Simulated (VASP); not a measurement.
# InAs: energy against the displacement of an atom

InAs (zinc blende, F-43m, 28.236 Å³/atom and stress up to 0.02 GPa in the relaxed cell, cube axes along x, y and z) under a displacement u of the As atom at (1.523, 1.523, 1.523) Å, one of 2 in the cell, and of all its periodic images, along (1, 1, 1). PBEsol in VASP (plane waves, PAW), 480 eV, 10×10×10 Γ-centred mesh, Methfessel-Paxton smearing 0.10 eV; the cell and the other atoms are held.

Here u stands for displacement and y for E less E0.

```
displacement (Å)  E less E0 (meV/cell)
----------------  --------------------
-0.180                               ?
-0.070                            19.3
-0.040                             6.1
-0.020                             1.5
0.000                              0.0
0.020                              1.4
0.040                              5.6
0.070                             16.4
```

### Question
Fit y against u with a parabola, and predict the withheld value at u = -0.180.

### Answer
Least squares gives y = 0.00 - 16.30·u + 3643.1·u². Residuals (row less fit): 0.31, -0.38, -0.28, 0.00, 0.27, 0.42, -0.31; standard error 0.41 (degrees of freedom: 4). Twice the quadratic coefficient is the force constant of this zone-centre displacement, 7.3 ± 0.2 eV/Å². At the withheld row, y = 0.00 - 16.30 × (-0.18) + 3643.1 × (-0.18)² = 120.97 meV/cell. The calculation gives 144.5 meV/cell, 23.53 meV/cell above the prediction (16.3 % of the range of y in the table). The row lies outside the fitted rows, so this is an extrapolation. From the scatter of the fitted rows alone, a prediction at this place has a standard error of 2.54 meV/cell, so the miss is 9.3 times that.

A polynomial of degree 3 through the 12 other runs of the series gives 143.0 there, so most of the miss is curvature that the fit leaves out. This level leaves no gap over 0.05 eV at displacement -0.180, -0.070, -0.040, -0.020, 0.000 Å. Rows are the converged runs of the series near zero and its far end, less any whose ions stayed unrelaxed beside relaxed ones; series whose fitted rows scatter by over a few per cent of the range, as at a crossing or softening among them, aren't shown in this form. Most that stay on the fit to the last digits aren't either.
